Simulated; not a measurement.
Adsorption energy and surface dipole of F on the 1x1 (001) (indexed on the two-atom tetragonal cell) surface of TiAl (cut with top plane Ti), one in a 1x1 cell, started at the site 'bridge Ti-Ti (span 2.8 Å)', worked from the runs' numbers; total energies count from the potentials' own zero.

These are PBE (plane waves to 420 eV, PAW) values and carry that method's errors.

Set-up: 6 atoms, 7.9 Å thick at the start under the adsorbate (thin: gaps and levels are the slab's own); mesh 10x10x1; 0.1 eV smearing; dipole correction on; 2 atoms held, the rest relaxed; symmetry of the start imposed; no spin, no spin-orbit, no U, no dispersion correction. At the end it is bonded to Ti. In PBE it is, or lies within 0.03 eV of, the lowest of the starts that converged.

```
quantity                                                           value
----------------------------------------------------------  ------------
slab with the adsorbate                                     -9384.035 eV
clean slab, same cell and mesh                              -8573.422 eV
reference, ½ F2(g)                                           -805.593 eV
area of the cell                                                 7.98 Å²
change of the step from the bottom to the top vacuum level      1.204 eV
```

What is the adsorption energy against this reference?

E(slab + adsorbate) − E(slab) − E(reference) = -5.02 eV, so in this state the adsorbate is more stable than in the reference, at a coverage of 12.53 a nm².

What dipole does adsorption add to the slab along the outward normal (Helmholtz relation, ε₀ = 0.005526 e/(V·Å))?

p = −ε₀·A·ΔV = -0.053 e·Å = -0.26 D; its negative end points to the vacuum, which raises the vacuum level.
